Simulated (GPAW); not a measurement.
Worked example: self-consistent single point of CdTe (F-43m, 2 atoms in the cell) in GPAW.

Computed with PBEsol, GPAW PAW datasets PBEsol (made by gpaw-setup) (plane waves; GPAW 25.7.0).

```
CdTe
1.0
    0.00000     3.29196     3.29196
    3.29196     0.00000     3.29196
    3.29196     3.29196     0.00000
Cd Te
1 1
Direct
  0.00000   0.00000   0.00000
  0.25000   0.25000   0.25000
```

Reference input (self-consistent single point, DFT PBE, plane waves, GPAW PAW datasets PBE (gpaw-data 1.0.1)): mode = pw; ecut = 550 eV; xc = PBE; kpts = 9 9 9; mesh shift (steps) = 0 0 0; occupations.name = fixed-uniform; nbands = -6; convergence.density = 1e-05 e/electron; convergence.energy = 1e-05 eV/electron; convergence.bands = -4; symmetry.symmorphic = false; symmetry.tolerance = 0.0005. This run's input differs from it in these lines:

```diff
@@ -13,3 +13,3 @@
 calc = GPAW(mode=PW(550),
-            xc='PBE',
+            xc='PBEsol',
             kpts=(9, 9, 9),
```

Its files differ too (potentials: GPAW PAW datasets PBEsol (made by gpaw-setup)).

Log, with long lists cut:

```
     iter     time        total  log10-change:
                         energy   eigst   dens
iter:   1 --:--:--    -5.962868   +0.23
iter:   2 --:--:--    -5.919933   -1.14  -1.27
iter:   3 --:--:--    -5.761891   -1.37  -1.31
iter:   4 --:--:--    -5.760886   -2.92  -1.65
iter:   5 --:--:--    -5.754102   -2.30  -1.69
iter:   6 --:--:--    -5.742263   -3.32  -2.31
iter:   7 --:--:--    -5.741446   -4.26  -2.75
iter:   8 --:--:--    -5.741002   -3.80  -2.83
iter:   9 --:--:--    -5.741034   -5.32  -3.32
iter:  10 --:--:--    -5.740931c  -4.49  -3.31
iter:  11 --:--:--    -5.740907c  -6.04  -3.76
iter:  12 --:--:--    -5.740906c  -6.68  -4.17
iter:  13 --:--:--    -5.740906c  -8.04c -4.26
iter:  14 --:--:--    -5.740906c  -6.81  -4.29
iter:  15 --:--:--    -5.740906c  -7.97c -4.40
iter:  16 --:--:--    -5.740906c  -7.84c -4.48
iter:  17 --:--:--    -5.740906c  -8.99c -4.56
iter:  18 --:--:--    -5.740906c  -8.55c -4.61
iter:  19 --:--:--    -5.740906c -10.07c -4.94
iter:  20 --:--:--    -5.740906c  -9.25c -4.99
iter:  21 --:--:--    -5.740906c  -8.91c -5.05c
Converged after 21 iterations.

Dipole moment: (-4.418137, -4.418137, -4.418137) |e|*Ang

Energy contributions relative to reference atoms: (reference = -336814.218928)

Kinetic:        +12.817149
Potential:      -12.206898
External:        +0.000000
XC:              -6.594714
Entropy (-ST):   +0.000000
Local:           +0.243557
SIC:             +0.000000
--------------------------
Free energy:     -5.740906
Extrapolated:    -5.740906

Showing only first 2 kpts
 Kpt  Band  Eigenvalues  Occupancy
  0     7      3.11262    2.00000
  0     8      3.11262    2.00000
  0     9      3.63704    0.00000
  0    10      7.68860    0.00000

  1     7      2.83247    2.00000
  1     8      2.83247    2.00000
  1     9      4.78093    0.00000
  1    10      7.18063    0.00000

Fermi level: 3.37483

Gap: 0.524 eV
Transition (v -> c):
  (s=0, k=0, n=8, [0.00, 0.00, 0.00]) -> (s=0, k=0, n=9, [0.00, 0.00, 0.00])
No difference between direct/indirect transitions
Energy (eV): -5.740906

Forces in eV/Ang:
  0 Cd    0.00000   -0.00000   -0.00000
  1 Te    0.00000    0.00000    0.00000

Stress tensor:
     0.012433    -0.000000    -0.000000
    -0.000000     0.012433     0.000000
    -0.000000     0.000000     0.012433
Stress (GPa, Voigt): [ 1.992  1.992  1.992  0.    -0.    -0.   ]
```

The run converged in 21 iterations. GPAW prints stress with tension positive. Against the reference run the pressure goes from 0.19 to -1.99 GPa and the gap on the mesh goes from 0.631 to 0.524 eV.

The starting cell comes from a database of computed structures (which also holds hypothetical and non-ambient phases and stackings), without a prior relaxation at this level. Its lattice was rescaled by a random factor within 2.5 % of one. Spin-orbit coupling is off.

Cost on one core of a shared machine: roughly 50 s.
